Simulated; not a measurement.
Start of a relaxation of (MgO)5/(ZnO)5 wurtzite (11-20) superlattice on GaN (MgO held in this type, which need not be the stable form):

```xyz
40
Lattice="5.5739 0.0000 0.0000 0.0000 5.2437 0.0000 0.0000 0.0000 16.6004" Properties=species:S:1:pos:R:3 pbc="T T T"
Mg     0.0000     0.0000     0.0000
O      0.0000     1.9716     0.0000
Mg     3.7159     2.6219     0.0000
O      3.7159     4.5935     0.0000
Mg     2.7870     0.0000     1.6562
O      2.7870     1.9716     1.6562
Mg     0.9290     2.6219     1.6562
O      0.9290     4.5935     1.6562
Mg     0.0000     0.0000     3.3124
O      0.0000     1.9716     3.3124
Mg     3.7159     2.6219     3.3124
O      3.7159     4.5935     3.3124
Mg     2.7870     0.0000     4.9686
O      2.7870     1.9716     4.9686
Mg     0.9290     2.6219     4.9686
O      0.9290     4.5935     4.9686
Mg     0.0000     0.0000     6.6249
O      0.0000     1.9716     6.6249
Mg     3.7159     2.6219     6.6249
O      3.7159     4.5935     6.6249
Zn     2.7870     0.0000     8.2849
O      2.7870     1.9716     8.2849
Zn     0.9290     2.6219     8.2849
O      0.9290     4.5935     8.2849
Zn     0.0000     0.0000     9.9488
O      0.0000     1.9716     9.9488
Zn     3.7159     2.6219     9.9488
O      3.7159     4.5935     9.9488
Zn     2.7870     0.0000    11.6126
O      2.7870     1.9716    11.6126
Zn     0.9290     2.6219    11.6126
O      0.9290     4.5935    11.6126
Zn     0.0000     0.0000    13.2765
O      0.0000     1.9716    13.2765
Zn     3.7159     2.6219    13.2765
O      3.7159     4.5935    13.2765
Zn     2.7870     0.0000    14.9404
O      2.7870     1.9716    14.9404
Zn     0.9290     2.6219    14.9404
O      0.9290     4.5935    14.9404
```

Level of theory: PBE (plane waves to 420 eV, PAW). No spin–orbit coupling. Its k-point mesh 4×5×2, Fermi–Dirac width 0.01 eV.

Held fixed: cell quantities a, b, angles; free forces relaxed under 0.02 eV/Å.

What does it relax into, and how much energy is released?

The energy falls by 0.140 eV, and the end has space group Pmc2_1, which the start had and the run cannot lower.

```xyz
40
Lattice="5.5739 0.0000 0.0000 0.0000 5.2437 0.0000 0.0000 0.0000 16.6275" Properties=species:S:1:pos:R:3 pbc="T T T"
Mg     0.0120    -0.0039    -0.0141
O      0.0072     1.9910     0.0149
Mg     3.7040     2.6179    -0.0141
O      3.7087     4.6129     0.0149
Mg     2.7893     0.0060     1.6567
O      2.8082     2.0092     1.6550
Mg     0.9266     2.6279     1.6567
O      0.9077     4.6311     1.6550
Mg     0.0054     0.0047     3.3178
O      0.0219     2.0118     3.3178
Mg     3.7105     2.6266     3.3178
O      3.6940     4.6337     3.3178
Mg     2.7893     0.0060     4.9789
O      2.8082     2.0092     4.9807
Mg     0.9266     2.6279     4.9789
O      0.9077     4.6311     4.9807
Mg     0.0120    -0.0039     6.6498
O      0.0072     1.9910     6.6208
Mg     3.7040     2.6179     6.6498
O      3.7087     4.6129     6.6208
Zn     2.8040    -0.0270     8.2988
O      2.8067     1.9787     8.2923
Zn     0.9119     2.5949     8.2988
O      0.9092     4.6005     8.2923
Zn     0.0217    -0.0358     9.9658
O      0.0163     1.9671     9.9641
Zn     3.6942     2.5860     9.9658
O      3.6996     4.5889     9.9641
Zn     2.8039    -0.0349    11.6316
O      2.8039     1.9643    11.6316
Zn     0.9120     2.5870    11.6316
O      0.9121     4.5862    11.6316
Zn     0.0217    -0.0358    13.2974
O      0.0163     1.9671    13.2991
Zn     3.6942     2.5860    13.2974
O      3.6996     4.5889    13.2991
Zn     2.8040    -0.0270    14.9644
O      2.8067     1.9787    14.9708
Zn     0.9119     2.5949    14.9644
O      0.9092     4.6005    14.9708
```
